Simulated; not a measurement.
# In2HgTe4 under a change: uniaxial strain ε_zz = +2.25 %

The parent structure is In$_{2}$HgTe$_{4}$ (space group I-4, No. 82; a = 6.2314 Å, c = 12.4046 Å). Axes: x, y, z lie along a, b, c of the conventional cell.

It is then changed as follows: uniaxial strain ε_zz = +2.25 %, all other strain components held at zero; the atoms relax in the strained cell.

The values are results of plane-wave PAW DFT at the PBEsol level (unnamed code 420 eV), no SOC, not measurements. Γ-centred 8×8×8 mesh, Fermi–Dirac width 0.05 eV.

The volume per atom increases by 0.77 Å³, from 34.41 Å³ to 35.18 Å³ and the space group stays I-4 (No. 82). The shortest interatomic distance rises by 0.010 Å (2.805 Å → 2.815 Å) and the energy grows by 2.1 meV/atom. The pressure (mean of the normal stresses, compression positive) goes from zero to -0.58 GPa and the band gap shrinks by 0.02 eV (0.50 eV → 0.48 eV). The gap character stays direct at Γ and the width of the top valence band falls by 0.094 eV (1.12 eV → 1.02 eV). The electron mass goes from 0.096 mₑ along c, 0.047 mₑ across (at Γ) to 0.090 mₑ along z, 0.048 mₑ across (at Γ) and the valence-band top at Γ (three highest levels, from the VBM) becomes 0.00, 0.00, -0.27 eV (base: 0.00, 0.00, -0.28 eV). The stress (xx, yy, zz, yz, xz, xy; compression positive) is (-0.44, -0.44, -0.86, 0.00, 0.00, 0.00) GPa.

Final structure:

```
CELL_PARAMETERS angstrom
     -3.11570     3.11570     6.34187
      3.11570    -3.11570     6.34187
      3.11570     3.11570    -6.34187
ATOMIC_POSITIONS crystal
  In 0.75000 0.25000 0.50000
  Hg 0.00000 0.00000 0.00000
  Te 0.36182 0.41755 0.50310
  Te 0.58245 0.08555 0.94428
  Te 0.91445 0.85873 0.49690
  Te 0.14127 0.63818 0.05572
  In 0.50000 0.50000 0.00000
```

Spin-orbit coupling, missing from the scalar runs, can matter with Hg and Te. Effective masses come from finite differences of ±0.01 Å⁻¹. Whether these cells are dynamically stable was not tested.
